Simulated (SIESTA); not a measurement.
## Input and output of a self-consistent single point for KSr3 (Pm-3m, 4 atoms in the cell) (SIESTA)

Method of the run: GGA PBEsol, numerical atomic orbitals TZP, PseudoDojo PBEsol standard norm-conserving potentials (rewritten from UPF to PSML) in SIESTA.

Input as run:

```
# files in the folder: K.psml Sr.psml (PseudoDojo PBEsol standard)
SystemName  KSr3
SystemLabel KSr3

NumberOfAtoms                4
NumberOfSpecies              2
%block ChemicalSpeciesLabel
  1 19 K
  2 38 Sr
%endblock ChemicalSpeciesLabel
LatticeConstant              6.152300 Ang
%block LatticeVectors
     1.000000000    0.000000000    0.000000000
     0.000000000    1.000000000    0.000000000
     0.000000000    0.000000000    1.000000000
%endblock LatticeVectors
AtomicCoordinatesFormat      Bohr
%block AtomicCoordinatesAndAtomicSpecies
     0.000000000    0.000000000    0.000000000  1
     5.813081018    0.000000000    5.813081018  2
     0.000000000    5.813081018    5.813081018  2
     5.813081018    5.813081018    0.000000000  2
%endblock AtomicCoordinatesAndAtomicSpecies

XC.functional                GGA
XC.authors                   PBEsol
PAO.BasisSize                TZP
PAO.EnergyShift              0.01 Ry
MeshCutoff                   400 Ry
%block kgrid.MonkhorstPack
    6   0   0  0.0
    0   6   0  0.0
    0   0   6  0.0
%endblock kgrid.MonkhorstPack
OccupationFunction           MP
OccupationMPOrder            1
ElectronicTemperature        100.0 meV

MaxSCFIterations             150
SCF.Mixer.Method             Broyden
SCF.Mixer.Weight             0.2
SCF.Mixer.History            8
SCF.DM.Tolerance             1.0E-04
Diag.ParallelOverK           true
WriteForces                  true
```

Log, with long lists cut:

```
reinit: Reading from file input.fdf

reinit: System Name: KSr3
reinit: System Label: KSr3

coor:   Atomic-coordinates input format  =     Cartesian coordinates
coor:                                            (in Bohr units)

siesta: Atomic coordinates (Bohr) and species
siesta:      0.00000   0.00000   0.00000  1        1
siesta:      5.81308   0.00000   5.81308  2        2
siesta:      0.00000   5.81308   5.81308  2        3
siesta:      5.81308   5.81308   0.00000  2        4

siesta: System type = bulk

initatomlists: Number of atoms, orbitals, and projectors:      4    40    72

siesta: ******************** Simulation parameters ****************************
redata: Spin configuration                          = none
redata: Time-Reversal Symmetry                      = T
redata: Number of Atomic Species                    =        2
redata: Mesh Cutoff                                 =   400.0000 Ry
redata: Net charge of the system                    =     0.0000 |e|
redata: Min. number of SCF Iter                     =        0
redata: Max. number of SCF Iter                     =      150
redata: SCF convergence failure will abort job
redata: SCF mix quantity                            = Hamiltonian
redata: Mix DM or H after convergence               =   F
redata: Recompute H after scf cycle                 =   F
redata: Mix DM in first SCF step                    =   T
redata: No kicks to SCF
redata: DM Mixing Weight for Kicks                  =     0.5000
redata: Require Harris convergence for SCF          =   F
redata: Harris energy tolerance for SCF             =     0.000100 eV
redata: Require DM convergence for SCF              =   T
redata: DM tolerance for SCF                        =     0.000100
redata: Require EDM convergence for SCF             =   F
redata: EDM tolerance for SCF                       =     0.001000 eV
redata: Require H convergence for SCF               =   T
redata: Hamiltonian tolerance for SCF               =     0.001000 eV
redata: Require (free) Energy convergence for SCF   =   F
redata: (free) Energy tolerance for SCF             =     0.000100 eV
redata: Using DFT-D3 dispersion                     =   F
redata: Using Saved Data (generic)                  =   F
redata: Method of Calculation                       = Diagonalization
redata: Electronic Temperature                      =  1160.4518 K
redata: Number of TDED substeps                     =        3
redata: Dynamics option                             = Single-point calculation
redata: Save all siesta data in one NC              =   F
redata: ***********************************************************************

%block SCF.Mixers
  Broyden
%endblock SCF.Mixers

%block SCF.Mixer.Broyden
  # Mixing method
  method broyden

  # Mixing options
  weight 0.2000
  weight.linear 0.2000
  weight.prime 0.2000
  history 8
%endblock SCF.Mixer.Broyden

DM_history_depth set to one: no extrapolation allowed by default for geometry relaxation
Size of DM history Fstack: 1
Total number of electrons:    39.000000
Total ionic charge:    39.000000

* ProcessorY, Blocksize:    1  41

* Orbital distribution balance (max,min):    40    40

k-point displ. along   1 input, could be:     0.00    0.50
k-point displ. along   2 input, could be:     0.00    0.50
k-point displ. along   3 input, could be:     0.00    0.50
 Kpoints in:          144 . Kpoints trimmed:          132

siesta: k-grid: Number of k-points = 132
siesta: k-points from Monkhorst-Pack grid
siesta: k-cutoff (effective) =    18.457 Ang
siesta: k-point supercell and displacements
siesta: k-grid:     6     0     0      0.000
siesta: k-grid:     0     6     0      0.000
siesta: k-grid:     0     0     6      0.000

diag: Algorithm                                     = D&C
diag: Parallel over k                               =   F
diag: Use parallel 2D distribution                  =   F
diag: Parallel block-size                           = 41
diag: Parallel distribution                         =     1 x     1
diag: Used triangular part                          = Lower
diag: Absolute tolerance                            =  0.100E-15
diag: Orthogonalization factor                      =  0.100E-05
diag: Memory factor                                 =  1.0000

superc: Internal auxiliary supercell:     5 x     5 x     5  =     125
superc: Number of atoms, orbitals, and projectors:    500   5000   9000

                        Single-point calculation

superc: Internal auxiliary supercell:     5 x     5 x     5  =     125
superc: Number of atoms, orbitals, and projectors:    500   5000   9000

outcell: Unit cell vectors (Ang):
        6.152300    0.000000    0.000000
        0.000000    6.152300    0.000000
        0.000000    0.000000    6.152300

outcell: Cell vector modules (Ang)   :    6.152300    6.152300    6.152300
outcell: Cell angles (23,13,12) (deg):     90.0000     90.0000     90.0000
outcell: Cell volume (Ang**3)        :    232.8694
new_DM -- step:     1
Initializing Density Matrix...

Attempting to read DM from file... Failed...
DM filled with atomic data:

InitMesh: MESH = 80 x 80 x 80 = 512000
InitMesh: Mesh cutoff (required, used) =   400.000   467.312 Ry

stepf: Methfessel-Paxton step function
       Using Hermite-Gauss polynomials of order  1

        iscf     Eharris(eV)        E_KS(eV)     FreeEng(eV)     dDmax    Ef(eV) dHmax(eV)
   scf:    1    -3599.185299    -3603.242722    -3603.240828  3.290485 -2.643345  2.451578
   scf:    2    -3603.469530    -3603.358399    -3603.356581  0.127026 -2.671652  1.810380
   scf:    3    -3603.589927    -3603.489010    -3603.487844  0.291432 -2.752658  0.184129
   scf:    4    -3603.492294    -3603.490817    -3603.489448  0.005752 -2.754108  0.052163
   scf:    5    -3603.491500    -3603.491222    -3603.489730  0.007588 -2.753643  0.004828
   scf:    6    -3603.491237    -3603.491230    -3603.489732  0.000366 -2.753942  0.003113
   scf:    7    -3603.491240    -3603.491235    -3603.489733  0.000262 -2.754272  0.002036
   scf:    8    -3603.491242    -3603.491239    -3603.489733  0.000203 -2.754538  0.001278
   scf:    9    -3603.491244    -3603.491241    -3603.489734  0.000142 -2.754731  0.000766
   scf:   10    -3603.491244    -3603.491243    -3603.489734  0.000094 -2.754867  0.000458

SCF Convergence by DM+H criterion
max |DM_out - DM_in|         :     0.0000944706
max |H_out - H_in|      (eV) :     0.0004582595
SCF cycle converged after 10 iterations

Using DM_out to compute the final energy and forces

siesta: E_KS(eV) =            -3603.4912

siesta: E_KS - E_eggbox =     -3603.4912

siesta: Atomic forces (eV/Ang):
     1    0.000000    0.000000    0.000000
     2   -0.000000   -0.000000   -0.000000
     3   -0.000000   -0.000000   -0.000000
     4   -0.000000   -0.000000   -0.000000
   Tot   -0.000000   -0.000000   -0.000000
   Max    0.000000
   Res    0.000000    sqrt( Sum f_i^2 / 3N )
   Max    0.000000    constrained

Stress tensor Voigt[x,y,z,yz,xz,xy] (kbar):      -15.23      -15.23      -15.23       -0.00       -0.00       -0.00
(Free)E + p*V (eV/cell)    -3601.2762
Target enthalpy (eV/cell)    -3603.4897

siesta: Program's energy decomposition (eV):
siesta: Ebs     =      -855.604809
siesta: Eions   =      6548.948765
siesta: Ena     =      2191.704680
siesta: Ekin    =      1011.159231
siesta: Enl     =       527.253125
siesta: Eso     =         0.000000
siesta: Edftu   =         0.000000
siesta: DEna    =        54.779596
siesta: DUscf   =         0.895758
siesta: DUext   =         0.000000
siesta: Ex      =      -773.279863
siesta: Ec      =       -67.055005
siesta: Exc     =      -840.334868
siesta: Eharris =     -3603.491244
siesta: Etot    =     -3603.491243
siesta: FreeEng =     -3603.489734

siesta: Stress tensor (static) (eV/Ang**3):
siesta:    -0.009506   -0.000000   -0.000000
siesta:    -0.000000   -0.009506   -0.000000
siesta:    -0.000000   -0.000000   -0.009506

siesta: Cell volume =        232.869448 Ang**3

siesta: Pressure (static):
siesta:                Solid            Molecule  Units
siesta:           0.00010353          0.00010353  Ry/Bohr**3
siesta:           0.00950556          0.00950556  eV/Ang**3
siesta:          15.22958813         15.22958823  kBar
```

The run converged in 10 iterations.

The starting cell comes from a database of computed structures (which also holds hypothetical and non-ambient phases and stackings), without a prior relaxation at this level. Values carry the incompleteness of an atom-centred basis.

Cost on one core of a shared machine: roughly 50 s.
